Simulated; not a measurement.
Base system: CsI in the CsCl type structure (space group Pm-3m, No. 221; a = 4.667 Å). Axes: x, y, z lie along the cube axes.

Computed with an electronic-structure code, PBE, PAW, cutoff 420 eV, no SOC.

Base values:

- Band gap: 3.69 eV

Now apply this change: a free-standing slab of 1 layer (2 atoms, 2 a layer) is cut normal to [110], with 15 Å of vacuum and the in-plane cell held at bulk; forces were under the threshold from the start, so the atoms kept their bulk positions.

Question: What happens to the band gap and gap character?

Answer: The band gap shrinks by 0.99 eV (3.69 eV → 2.70 eV); the gap character is direct at Γ.

Spin-orbit coupling, missing from the scalar runs, can matter with I. Whether these cells are dynamically stable was not tested. Labels are those of the standard path for the cell's own space group.
